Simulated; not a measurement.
## The (210) surface of 3C silicon carbide in its 1x1 cell (cut with top plane Si, bottom plane C), relaxed from an ideal cut (the real face may reconstruct), with unlike faces, outermost plane spacing 0.49 Å in the ideal cut (in the relaxation 1 Si–Si bonds formed)

All values below come from PBE (plane waves to 420 eV, PAW).

Model: 24-atom slab, C12Si12, 11.3 Å thick at the start, 7x5x1 mesh, Fermi-Dirac 0.025 eV, dipole correction, all atoms relaxed; no symmetry held; no spin, no spin-orbit, no U.

The surface energy (mean of two unlike faces) is 235 meV/Å² and the surface energy before relaxation (mean of two unlike faces) comes out as 4.40 J/m². The gap of the slab on its k-mesh is 0.60 eV and the highest filled level below the top vacuum level comes out as 5.03 eV. The energy released by relaxation comes out as 1.71 eV and the cost is roughly 10 core-minutes.
